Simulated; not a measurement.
AlP/BeTe (001) superlattice on AlP, mixed-anion interfaces in a 2x1 pattern, space group Pmm2.

```
CELL_PARAMETERS angstrom
      7.79034     0.00000     0.00000
      0.00000     3.89517     0.00000
      0.00000     0.00000    33.86207
ATOMIC_POSITIONS crystal
  Te 0.25000 0.00000 0.99487
  P  0.75000 0.00000 0.99573
  Al 0.25000 0.50000 0.04689
  Al 0.75000 0.50000 0.03566
  P  0.98952 0.50000 0.08175
  P  0.51048 0.50000 0.08175
  Al 0.99636 0.00000 0.12246
  Al 0.50364 0.00000 0.12246
  P  0.25000 0.00000 0.16218
  P  0.75000 0.00000 0.16405
  Al 0.25000 0.50000 0.20299
  Al 0.75000 0.50000 0.20449
  P  0.00216 0.50000 0.24439
  P  0.49784 0.50000 0.24439
  Al 0.00211 0.00000 0.28502
  Al 0.49789 0.00000 0.28502
  P  0.25000 0.00000 0.32652
  P  0.75000 0.00000 0.32481
  Al 0.25000 0.50000 0.36730
  Al 0.75000 0.50000 0.36527
  P  0.99609 0.50000 0.40704
  P  0.50391 0.50000 0.40704
  Al 0.97130 0.00000 0.44742
  Al 0.52870 0.00000 0.44742
  Te 0.25000 0.00000 0.49289
  P  0.75000 0.00000 0.49396
  Be 0.25000 0.50000 0.53568
  Be 0.75000 0.50000 0.52545
  Te 0.99210 0.50000 0.57375
  Te 0.50790 0.50000 0.57375
  Be 0.99743 0.00000 0.61639
  Be 0.50257 0.00000 0.61639
  Te 0.25000 0.00000 0.65839
  Te 0.75000 0.00000 0.65972
  Be 0.25000 0.50000 0.70115
  Be 0.75000 0.50000 0.70222
  Te 0.00154 0.50000 0.74434
  Te 0.49846 0.50000 0.74434
  Be 0.00169 0.00000 0.78697
  Be 0.49831 0.00000 0.78697
  Te 0.25000 0.00000 0.83038
  Te 0.75000 0.00000 0.82887
  Be 0.25000 0.50000 0.87330
  Be 0.75000 0.50000 0.87121
  Te 0.99523 0.50000 0.91492
  Te 0.50477 0.50000 0.91492
  Be 0.97074 0.00000 0.95787
  Be 0.52926 0.00000 0.95787
```

Method: PBE (plane waves to 420 eV, PAW). No spin–orbit coupling; with elements this heavy it can move edges by tenths of an eV. Its k-point mesh 3×6×1, Fermi–Dirac width 0.01 eV.

Task: List the levels next to the gap at Γ of this cell's own (folded) zone, from the top of the valence band (the table ends after a fixed count of bands, which can cut a degenerate set).

Result: 
| band | E − E_v (eV) |
|---|---|
| v4 | -0.416 |
| v3 | -0.362 |
| v2 | -0.004 |
| v1 | 0.000 |
| c1 | 0.868 |
| c2 | 1.178 |
| c3 | 1.570 |
| c4 | 1.712 |
